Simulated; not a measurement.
# Mg2Si: response to strain

Base system: Mg₂Si (space group Fm-3m, No. 225).

```yaml
crystal:
  lattice:
    - [0.00000, 3.16984, 3.16984]
    - [3.16984, 0.00000, 3.16984]
    - [3.16984, 3.16984, 0.00000]
  atoms:
    - { symbol: Si, position: [0.00000, 0.00000, 0.00000] }
    - { symbol: Mg, position: [0.25000, 0.25000, 0.25000] }
    - { symbol: Mg, position: [0.75000, 0.75000, 0.75000] }
```

Cartesian axes are those of the cell as printed.

Strains are applied to the cell and any free atomic positions relax; under biaxial strain the out-of-plane vector relaxes too.

Computed with DFT with r2SCAN, PAW potentials and a 500 eV plane-wave cutoff, spin-orbit coupling left out, earlier PAW set.

Candidates:
(a) biaxial strain −4.44 %, plane normal [110], relaxed out of plane
(b) biaxial strain −3.83 %, plane normal [001], relaxed out of plane
(c) uniaxial strain ε_xx = +2.38 %
(d) isotropic strain +3.99 %
(e) biaxial strain −2.74 %, plane normal [111], relaxed out of plane

Base values:

* **Band gap**: 0.45 eV

Problem. Order them by band gap, highest first.

Solution. (d) isotropic strain +3.99 % (0.56 eV), (c) uniaxial strain ε_xx = +2.38 % (0.40 eV), (e) biaxial strain −2.74 %, plane normal [111], relaxed out of plane (0.25 eV), (b) biaxial strain −3.83 %, plane normal [001], relaxed out of plane (0.20 eV), (a) biaxial strain −4.44 %, plane normal [110], relaxed out of plane (zero)

A case with no gap was solved on a k-mesh chosen for an insulator, which is coarse for it. No phonon test of stability was made. All final runs are without spin polarisation. A zero or small gap of Mg2Si under biaxial strain −4.44 %, plane normal [110], relaxed out of plane, Mg2Si under biaxial strain −3.83 %, plane normal [001], relaxed out of plane and Mg2Si under biaxial strain −2.74 %, plane normal [111], relaxed out of plane can be the functional's error rather than a property of the material.
